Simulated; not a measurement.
Here is the system:

Host crystal: rock-salt TiC, a metal or without a clear band gap (PBE).

End structure of Sc on the 1x1 (100) surface of rock-salt TiC (cut with top plane C + Ti), one in a 2x1 cell, started at the site 'hollow C-C-Ti-Ti':

```yaml
crystal:
  lattice:
    - [6.12783, 0.00000, 0.00000]
    - [0.00000, 3.06391, 0.00000]
    - [0.00000, 0.00000, 25.50000]
  atoms:
    - { symbol: C, position: [0.00000, 0.00000, 0.37102] }
    - { symbol: C, position: [0.50000, 0.00000, 0.37102] }
    - { symbol: Ti, position: [0.25000, 0.50000, 0.37574] }
    - { symbol: Ti, position: [0.75000, 0.50000, 0.37574] }
    - { symbol: C, position: [0.25000, 0.50000, 0.45751] }
    - { symbol: C, position: [0.75000, 0.50000, 0.45751] }
    - { symbol: Ti, position: [0.00000, 0.00000, 0.45820] }
    - { symbol: Ti, position: [0.50000, 0.00000, 0.45820] }
    - { symbol: C, position: [0.00000, 0.00000, 0.54459] }
    - { symbol: C, position: [0.50000, 0.00000, 0.54117] }
    - { symbol: Ti, position: [0.24705, 0.50000, 0.54141] }
    - { symbol: Ti, position: [0.75295, 0.50000, 0.54141] }
    - { symbol: C, position: [0.25419, 0.50000, 0.63443] }
    - { symbol: C, position: [0.74581, 0.50000, 0.63443] }
    - { symbol: Ti, position: [0.00000, 0.00000, 0.62715] }
    - { symbol: Ti, position: [0.50000, 0.00000, 0.61976] }
    - { symbol: Sc, position: [0.50000, 0.50000, 0.70662] }
```

Set-up: 17 atoms, 6.6 Å thick at the start under the adsorbate (thin: gaps and levels are the slab's own); mesh 5x10x1; 0.1 eV smearing; dipole correction on; 8 atoms held, the rest relaxed; start symmetry kept, larger cells not searched; no spin, no spin-orbit, no U, no dispersion correction. At the end it is bonded to 2 C + 2 Ti. In PBE it is, or lies within 0.03 eV of, the lowest of the starts that converged.

A negative adsorption energy means that the adsorbate is more stable on the surface than in its reference.

What change of the step from the bottom to the top vacuum level, against the clean slab does PBE run with an electronic-structure code give?

-1.57 eV

What adsorption energy against an atom of hcp Sc does PBE give?

0.44 eV

What work function of the top face does PBE give?

2.90 eV

What change of the work function does PBE give?

-1.55 eV
